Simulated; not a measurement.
A 48-atom cell of Os vacancy + H interstitial in hcp Os, charge 0, off equilibrium (a step of a relaxation). Calculation: PBE, PAW (plane waves to 420 eV). 4×4×4 shifted k-points, no spin polarisation. The relaxation began from host sites. H was put off centre in the vacancy, which leaves the cell without symmetry (P1); no random moves were made. Other starts of this defect can end lower.

```
48
Lattice="8.263 0.000 0.000 0.000 9.541 0.000 0.000 0.000 8.693" Properties=species:S:1:pos:R:3 pbc="T T T"
Os    -0.008     3.127     3.269
Os     1.340     0.815     3.270
Os     1.370     3.965     1.071
Os    -0.009     1.587     5.430
Os    -0.006     3.114     7.588
Os     1.331     0.827     7.588
Os     1.356     3.973     5.445
Os    -0.003     6.375     1.090
Os    -0.007     8.000     3.258
Os     1.372     5.571     3.271
Os     1.370     8.744     1.081
Os     0.001     6.385     5.436
Os    -0.003     8.003     7.613
Os     1.368     5.563     7.605
Os     1.383     8.768     5.441
Os     2.804     1.579     1.074
Os     2.777     3.193     3.296
Os     4.138     0.779     3.270
Os     4.138     3.974     1.089
Os     2.749     1.569     5.447
Os     2.732     3.167     7.603
Os     4.132     0.781     7.608
Os     4.135     3.951     5.440
Os     2.711     6.373     1.090
Os     2.751     7.952     3.262
Os     4.142     5.568     3.262
Os     4.132     8.736     1.091
Os     2.749     6.358     5.437
Os     2.754     7.950     7.611
Os     4.136     5.561     7.605
Os     4.132     8.748     5.438
Os     5.485     1.586     1.090
Os     5.540     3.163     3.259
Os     6.901     0.813     3.276
Os     6.872     3.969     1.080
Os     5.518     1.575     5.440
Os     5.536     3.166     7.609
Os     6.933     0.834     7.606
Os     6.901     3.970     5.440
Os     5.566     6.370     1.086
Os     5.511     7.953     3.261
Os     6.898     5.567     3.269
Os     6.896     8.780     1.088
Os     5.516     6.358     5.436
Os     5.513     7.954     7.611
Os     6.898     5.567     7.601
Os     6.878     8.772     5.438
H      0.958     2.126     1.777
```

**Question.** Which atoms (counted from 1) feel the largest forces, and how much energy is released by the end of this relaxation?

**Answer.** 
| atom | Fx | Fy | Fz | size (eV/Å) |
|---|---|---|---|---|
| Os5 | 0.03 | 0.78 | 0.32 | 0.85 |
| Os6 | 0.63 | -0.34 | 0.28 | 0.77 |
| Os38 | -0.59 | -0.35 | 0.16 | 0.70 |
| Os1 | 0.19 | 0.54 | -0.22 | 0.61 |
| Os16 | -0.49 | 0.20 | 0.26 | 0.59 |
Relaxation lowers the energy by 0.19 eV.
